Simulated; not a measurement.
Start from TiB$_{2}$ (space group P6/mmm, No. 191; a = 3.0174 Å, c = 3.1851 Å). Axes: x lies along a and z along c of the hexagonal cell.

All numbers come from Kohn–Sham DFT with the PBEsol functional, run with PAW and 420 eV plane waves, without spin-orbit coupling.

Strains are applied to the cell and any free atomic positions relax; under biaxial strain the out-of-plane vector relaxes too.

One change was made to it. Results:

```tsv
quantity	base	after
volume per atom	8.37 Å³	8.95 Å³
pressure (mean of the normal stresses, compression positive)	0.0 GPa	-17.3 GPa
band gap	zero	zero
```

Problem. Which of these changes matches the shifts?
A. strain tensor (xx, yy, zz, yz, xz, xy) = (+0.22, +0.73, +0.17, −0.33, −1.16, +0.68) %
B. biaxial strain +4.37 %, plane normal [001], relaxed out of plane
C. strain tensor (xx, yy, zz, yz, xz, xy) = (+0.07, +0.93, +1.71, +0.39, −0.17, +1.40) %
D. tensor shear ε_xy = +1.58 %
E. biaxial strain +0.22 %, plane normal [001], relaxed out of plane

Solution. B, biaxial strain +4.37 %, plane normal [001], relaxed out of plane. For comparison, the pressure in the other runs: biaxial strain +0.22 %, plane normal [001], relaxed out of plane gives -1.0 GPa; strain tensor (xx, yy, zz, yz, xz, xy) = (+0.22, +0.73, +0.17, −0.33, −1.16, +0.68) % gives -2.8 GPa; tensor shear ε_xy = +1.58 % gives 0.2 GPa; strain tensor (xx, yy, zz, yz, xz, xy) = (+0.07, +0.93, +1.71, +0.39, −0.17, +1.40) % gives -6.2 GPa.

A case with no gap was solved on a k-mesh chosen for an insulator, which is coarse for it. Without a gap, meshes like the base's 13×13×10 leave anisotropic stresses uncertain by several tenths of a GPa, and small strain energies with them. No phonon test of stability was made. The final runs are not spin-polarised.
